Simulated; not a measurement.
Consider the energy change from cell B to cell A (2 Al replaced by Ga). Reaction: cell B + 2 Ga (Cmce) → cell A + 2 Al (fcc). The sign is products less reactants.

Cell A: a periodic stack of composition Al12Ga10As9, 4.39 g/cm³, strained in plane, with a, b and their angle held at those of Al (fcc, Fm-3m); spin state with PBE: run without spin, k-point mesh 9×9×1.
```
CELL_PARAMETERS angstrom
      4.04111     0.00000     0.00110
      0.00000     4.04111    -0.00110
      2.03114    -2.03114    39.23582
ATOMIC_POSITIONS crystal
  As 0.00245 0.99801 0.99681
  Ga 0.48201 0.01750 0.03712
  As 0.46355 0.53621 0.07412
  Ga 0.94483 0.55485 0.11114
  As 0.92630 0.07341 0.14787
  Ga 0.40774 0.09176 0.18469
  As 0.38943 0.61028 0.22143
  Ga 0.87085 0.62874 0.25820
  As 0.85234 0.14729 0.29495
  Ga 0.33379 0.16580 0.33170
  As 0.31533 0.68438 0.36847
  Ga 0.79681 0.70269 0.40521
  As 0.77846 0.22125 0.44203
  Ga 0.25990 0.23978 0.47876
  As 0.24126 0.75850 0.51578
  Ga 0.72255 0.77696 0.55278
  As 0.70306 0.29740 0.59309
  Ga 0.18081 0.31897 0.63816
  Al 0.67873 0.82173 0.64345
  Al 0.65324 0.34715 0.69420
  Al 0.15478 0.84558 0.69132
  Al 0.12853 0.37188 0.74346
  Al 0.62840 0.87199 0.74370
  Al 0.60250 0.39796 0.79539
  Al 0.10301 0.89745 0.79451
  Al 0.07693 0.42348 0.84644
  Al 0.57704 0.92335 0.84620
  Al 0.55063 0.44973 0.89858
  Al 0.05220 0.94819 0.89570
  Ga 0.02402 0.47576 0.95174
  Al 0.52679 0.97368 0.94645
```

Cell B: a periodic stack of composition Al14Ga8As9, 4.19 g/cm³, strained in plane, with a, b and their angle held at those of Al (fcc, Fm-3m); spin state with PBE: run without spin, k-point mesh 9×9×1.
```xyz
31
Lattice="4.0411 0.0000 0.0008 0.0000 4.0411 -0.0008 2.0286 -2.0286 39.0672" Properties=species:S:1:pos:R:3 pbc="T T T"
As     0.0027    -0.0015    -0.1922
Ga     2.0227    -0.0034     1.4105
As     2.0238     2.0175     2.8612
Ga     4.0439     2.0176     4.3141
As     4.0434    -0.0026     5.7549
Ga     2.0227    -0.0030     7.1986
As     2.0234     2.0177     8.6389
Ga     4.0436     2.0176    10.0816
As     4.0431    -0.0028    11.5234
Ga     2.0223    -0.0022    12.9644
As     2.0224     2.0187    14.4062
Ga     4.0428     2.0180    15.8475
As     4.0432    -0.0025    17.2920
Ga     2.0224    -0.0019    18.7319
As     2.0223     2.0190    20.1840
Ga     4.0424     2.0180    21.6355
As     4.0443    -0.0020    23.2382
Al     2.0247    -0.0051    24.9439
Al     4.0465     2.0159    25.1662
Al     4.0465    -0.0050    27.0979
Al     2.0261     2.0151    26.9864
Al     2.0265    -0.0055    29.0403
Al     4.0471     2.0150    29.0423
Al     4.0478    -0.0059    31.0756
Al     2.0275     2.0144    31.0367
Al     2.0278    -0.0068    33.0720
Al     4.0483     2.0138    33.0700
Al     4.0484    -0.0072    35.1260
Al     2.0283     2.0132    35.0144
Al     2.0282    -0.0086    37.1684
Al     4.0492     2.0132    36.9461
```

Reference: Al (fcc, Fm-3m), 2 atoms in the cell, the relaxed perfect crystal repeated, atoms not moved again, k-point mesh 9×9×18 on the run's own vectors.

Reference: Ga (Cmce), 4 atoms in the cell, k-point mesh 16×16×14 on the run's own vectors. Conventional cell: a = 4.5914 Å, b = 7.7352 Å, c = 4.5770 Å, α = 90.00°, β = 90.00°, γ = 90.00°.

Computed with an electronic-structure code (plane waves, PAW), the program's default PAW set, cutoff 420 eV, 500 eV for r2SCAN. The structures are at rest with PBE, within the held lattices; other levels are single points on them. Neutral cells; Fermi-Dirac smearing of at most 0.10 eV in the solids, energies taken to zero width. The lattices are those relaxed with PBE or held as stated, so at other levels the solids can be strained, which adds to the spread. Larger cells are relaxed from a start prepared with the learned potential CHGNet, on a coarser mesh till forces fall under 0.03 eV/Å, which some starts already meet. A dispersion term (D3(BJ), or D4 for r2SCAN) was computed beside these levels and is taken off wherever the name lacks it. The PAW files were made for PBE and serve at the other functionals too. Space groups of crystals are read within 0.01 Å. Nuclei at rest; no vibrational terms. The structures are the rest points that the relaxations reached, not proven lowest. Values are for these cell sizes. Cell A has symmetry I-4m2 within 0.02 Å and got no random move, so less symmetric positions, which may lie lower, weren't tried. Cell B has symmetry I-4m2 within 0.02 Å and got no random move, so less symmetric positions, which may lie lower, weren't tried.

Problem. Estimate the value that PBE returns for this input.

Solution. 0.44 eV, for cell B + 2 Ga (Cmce) → cell A + 2 Al (fcc).

Problem. How does the value move with the functional?

Solution. 
| Method | value (eV) | less PBE |
|---|---|---|
| r2SCAN | 0.64 | 0.20 |

The levels shown span 0.20 eV, from PBE (0.44) to r2SCAN (0.64).

The program is a first-principles code.
